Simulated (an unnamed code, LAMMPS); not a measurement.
## α-quartz-type GeO2 (metastable phase), lattice constant a

Reference value: 4.987 Å (measured, temperature not stated, not corrected to a static lattice; as tabulated in Saito and Ono (2011), arXiv:1008.4998).

```
level (code)                                 value (Å)  difference (%)
-------------------------------------------  ---------  --------------
ionic model pedone2006 (rigid ions, LAMMPS)      5.386           +8.00
LDA (unnamed code)                                     4.890           -1.95
PBE (unnamed code)                                     5.092           +2.11
rVV10 (unnamed code)                                   4.987            0.00
HSE06 (unnamed code)                                   5.063           +1.52
```

The reference's temperature isn't stated, so close values are not ranked against it. Off by more than 1.25 %, or 1.75 % on the side where a correction would as a rule narrow the miss (bounds picked here): ionic model pedone2006 (+8.00 %), PBE (+2.11 %), LDA (-1.95 %), HSE06 (+1.52 %).

The measured value isn't corrected to a static lattice, so vibrations enter the comparison.  Cutoffs and k meshes differ between the levels. The unnamed code's density-functional and Hartree–Fock values are scalar-relativistic unless marked +SOC, with PAW data made under PBE.

Empirical potentials (ionic model pedone2006) are fitted to chosen data: where that held the value shown, agreement is built in, and what lay outside the fit can be far off.

Differences are worked out from the printed values.

The unnamed code is a program for electronic structure.
